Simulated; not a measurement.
**How far PBE-D3(BJ) and r2SCAN+rVV10 part for SnSe**

Consider SnSe in the GeS type structure (space group Pnma, No. 62; a = 11.493 Å, b = 4.169 Å, c = 4.385 Å; layered, stacked along the Cartesian x axis).

(Cell as relaxed with PBE-D3(BJ).)

Levels (PAW): PBE-D3(BJ) (420 eV, scalar-relativistic without spin-orbit coupling); r2SCAN+rVV10 (500 eV, without spin-orbit coupling).

Each level relaxes its own structure.

```tsv
quantity	PBE-D3(BJ)	r2SCAN+rVV10
volume per atom	26.26 Å³	…
space group	Pnma (No. 62)	…
```

### Question
Given the PBE-D3(BJ) results, estimate those of r2SCAN+rVV10.

### Answer

- volume per atom, r2SCAN+rVV10: 27.20 Å³
- space group, r2SCAN+rVV10: Pnma (No. 62)

PBE-D3(BJ)'s volume per atom lies 0.94 Å³ below r2SCAN+rVV10's (3.5 %); the two agree on the space group. The volumes differ mainly through the in-plane axis c (4.385 Å with PBE-D3(BJ), 4.578 Å with r2SCAN+rVV10); the stacking axis a hardly changes (11.493 Å and 11.536 Å). Neither level is exact; r2SCAN+rVV10 is the comparison here, not a measurement.

Stability against distortions was not tested. The D3 term's C6 switches between coordination references near this geometry, which can add small steps to energies.
